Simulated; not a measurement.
Adsorption energy and surface dipole of O2 on the (0001) surface of wurtzite GaN (2x2 with 3 H on 4 top atoms; a constructed slab, bottom: 3 H on 4 bottom sites), one in a cell of 36 Å², started at the site 'top H #2', worked from the runs' numbers; total energies count from the potentials' own zero.

Host crystal: wurtzite GaN, with a band gap (PBE, scalar-relativistic without spin-orbit coupling).

Level of theory: PBE with D3(BJ) dispersion (plane waves to 420 eV, PAW).

Set-up: 48 atoms, 13.8 Å thick at the start with caps and adatoms under the adsorbate (thin: gaps and levels are the slab's own); mesh 4x4x1; 0.01 eV smearing; dipole correction on; 23 atoms held, the rest relaxed; no symmetry held; spin-polarised from one start with parallel moments (other orders not tried), ending with about 2.0 μB a cell; orders that need a larger cell were not tried, no spin-orbit, no U. At the end no host atom lies within bonding distance. In D3-corrected PBE it is, or lies within 0.03 eV of, the lowest of the starts that converged.

```
quantity                                                            value
----------------------------------------------------------  -------------
slab with the adsorbate                                     -84590.383 eV
clean slab, same cell and mesh                              -83460.380 eV
reference, O2(g)                                             -1129.944 eV
area of the cell                                                 35.88 Å²
change of the step from the bottom to the top vacuum level      -0.016 eV
```

Problem. What is the adsorption energy against this reference?

Solution. E(slab + adsorbate) − E(slab) − E(reference) = -0.06 eV, so in this state the adsorbate is more stable than in the reference, at a coverage of 2.79 a nm².
